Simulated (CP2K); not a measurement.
CP2K 2026.2 runs on several systems. Level: DFT, PBE, Gaussian and plane waves, DZVP-MOLOPT bases, GTH-PBE potentials. Common settings: SCF method = diagonalisation with mixing (no OT or OUTER_SCF section), task = scf, GLOBAL/RUN_TYPE = ENERGY_FORCE, GLOBAL/PRINT_LEVEL = LOW, QS/METHOD = GPW, QS/EPS_DEFAULT = 1e-12, MGRID/REL_CUTOFF = 50 Ry, SCF/SCF_GUESS = ATOMIC, SCF/EPS_SCF = 1e-06, SCF/MAX_SCF = 150, SCF/DIAGONALIZATION/ALGORITHM = STANDARD, SCF/MIXING/METHOD = BROYDEN_MIXING, SCF/MIXING/NBUFFER = 8, SCF/SMEAR/METHOD = FERMI_DIRAC, KPOINTS/GAMMA_CENTERED = T, GLOBAL/PREFERRED_DIAG_LIBRARY = ELPA (default), SCF/MIXING/BETA = 0.5 (default), MGRID/NGRIDS = 4 (default).

One run each, counts alone.

| no. | system | kind | basis | MGRID/CUTOFF | SCF/MIXING/ALPHA | SCF/ADDED_MOS | SCF/SMEAR/ELECTRONIC_TEMPERATURE | KPOINTS/SCHEME | cell edges (Å) | basis functions | layout | SCF steps |
|---|---|---|---|---|---|---|---|---|---|---|---|---|
| 1 | InPd, atoms displaced (from the phase in space group 221, mp-21215), 2 atoms | metal, bulk | Pd=DZVP-MOLOPT-SR-GTH-q18 In=DZVP-MOLOPT-SR-GTH-q13 | 400 Ry | 0.15 | 6 | [K] 1000 | MONKHORST-PACK 6 6 6 | 3.3×3.3×3.3 | 50 | 2 ranks | 14 |
| 2 | GeSb4Te7, atoms displaced (from the phase in space group 164, mp-29641) (GeSb4Te7), 12 atoms | compound, long cell | Ge=DZVP-MOLOPT-SR-GTH-q4 Sb=DZVP-MOLOPT-SR-GTH-q5 Te=DZVP-MOLOPT-SR-GTH-q6 | 280 Ry | 0.4 | 7 | [K] 300 | MONKHORST-PACK 4 4 1 | 4.3×4.3×24.6 | 156 | 2 ranks | 13 |
| 3 | YN, atoms displaced (from the phase in space group 225, mp-2114), 2 atoms | compound, bulk | N=DZVP-MOLOPT-SR-GTH-q5 Y=DZVP-MOLOPT-SR-GTH-q11 | 400 Ry | 0.4 | 6 | [K] 300 | MONKHORST-PACK 6 6 6 | 3.5×3.5×3.5 | 39 | 2 ranks | 12 |
| 4 | AlRu (from the phase in space group 221, mp-542569), 2 atoms | metal, bulk | Al=DZVP-MOLOPT-SR-GTH-q3 Ru=DZVP-MOLOPT-SR-GTH-q16 | 400 Ry | 0.15 | 6 | [K] 1000 | MONKHORST-PACK 8 8 8 | 3.0×3.0×3.0 | 39 | 2 ranks | 12 |
| 5 | MgS (from the phase in space group 225, mp-1315), 2 atoms | compound, bulk | Mg=DZVP-MOLOPT-SR-GTH-q10 S=DZVP-MOLOPT-SR-GTH-q6 | 500 Ry | 0.4 | 6 | [K] 300 | MONKHORST-PACK 6 6 6 | 3.7×3.7×3.7 | 22 | 2 ranks | 10 |
| 6 | TiTe2 (from the phase in space group 164, mp-1907), 3 atoms | compound, bulk | Ti=DZVP-MOLOPT-SR-GTH-q12 Te=DZVP-MOLOPT-SR-GTH-q6 | 500 Ry | 0.4 | 6 | [K] 300 | MONKHORST-PACK 6 6 4 | 3.8×3.8×6.7 | 52 | 2 ranks | 12 |

Changes, each made alone in every run:
A. SCF/MIXING/NBUFFER: 8 → 2

Where does each change help in SCF steps, and where does it hurt (bar: 25 % and three or more)?


- A helps for no system and costs for 2, 4, 6; within the bar: 1, 3, 5. Ratios by kind (compound, bulk: 1.1 to 1.6).

| no. | before | A (ratio) |
|---|---|---|
| 1 | 14 | 15 (1.1) |
| 2 | 13 | 17 (1.3) |
| 3 | 12 | 14 (1.2) |
| 4 | 12 | 19 (1.6) |
| 5 | 10 | 11 (1.1) |
| 6 | 12 | 19 (1.6) |

Pairs with a ratio agree in their result (bars such as 1.0 meV/atom in energy, 10 meV/Å in forces (largest component)).
